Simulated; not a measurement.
A structure of MgI2 on InSe (MgI2 octahedral (1T); layers strained to one cell) off equilibrium:

```xyz
7
Lattice="4.0291 0.0000 0.0000 -2.0145 3.4893 0.0000 0.0000 0.0000 29.8800" Properties=species:S:1:pos:R:3 pbc="T T T"
Se     2.0145     1.1631     9.0000
In     0.0000     2.3262    10.2800
In     0.0000     2.3262    13.1000
Se     2.0145     1.1631    14.3800
I      2.0145     1.1631    17.4800
Mg     0.0000     0.0000    19.1800
I      0.0000     2.3262    20.8800
```

All values below come from PBE+D3(BJ) (plane waves to 420 eV, PAW). No spin–orbit coupling. Its k-point mesh 9×9×1, Fermi–Dirac width 0.01 eV. A dipole correction is on.

### Question
What forces act on the atoms (eV/Å, in the order given)?

### Answer
```tsv
atom	Fx	Fy	Fz
Se1	0.000	0.000	-0.083
In2	0.000	0.000	0.196
In3	0.000	0.000	-0.421
Se4	0.000	0.000	-0.858
I5	0.000	0.000	0.973
Mg6	0.000	0.000	0.102
I7	0.000	0.000	0.093
```
